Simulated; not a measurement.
Base system: LiF in the rock salt structure (space group Fm-3m, No. 225; a = 4.068 Å).

(Cell as relaxed with PBE.)

Levels (PAW): PBE (420 eV, without spin-orbit coupling); PBEsol (420 eV, no spin-orbit coupling).

Each level relaxes its own structure.

```json
[
 {"base": "volume per atom", "PBE": "8.42 Å³", "PBEsol": "8.05 Å³"},
 {"base": "lattice parameter a", "PBE": "4.068 Å", "PBEsol": "4.008 Å"},
 {"base": "band gap", "PBE": "8.83 eV", "PBEsol": "9.05 eV"}
]
```

It is then changed as follows: holes 2.0×10^21 cm⁻³, on a uniform background at fixed cell. The holes are kept delocalised, in the two-atom cell without spin polarisation; in real LiF holes self-trap on pairs of fluorine ions (V_K centres), which this model leaves out.

```json
[
 {"quantity": "gap between the host's bands", "PBE": "8.94 eV", "PBEsol": "9.15 eV"},
 {"quantity": "Fermi level relative to the doped band's edge (positive inside the band; to 0.05 eV)", "PBE": "0.00 eV", "PBEsol": "0.00 eV"},
 {"quantity": "gap character", "PBE": "direct at Γ", "PBEsol": "direct at Γ"},
 {"quantity": "shift of the gap caused by the change", "PBE": "+0.11 eV", "PBEsol": "+0.10 eV"}
]
```

PBE's gap between the host's bands lies 0.21 eV below PBEsol's; the two agree on the Fermi level from band edge and gap character. Neither level is exact; PBEsol is the comparison here, not a measurement.

Charged cell with a jellium background: band edges are those of the host's band count, energies are not comparable with the neutral cell, and many-body gap narrowing is missing. Semilocal Kohn–Sham gaps tend to fall short of experiment. Whether these cells are dynamically stable was not tested.
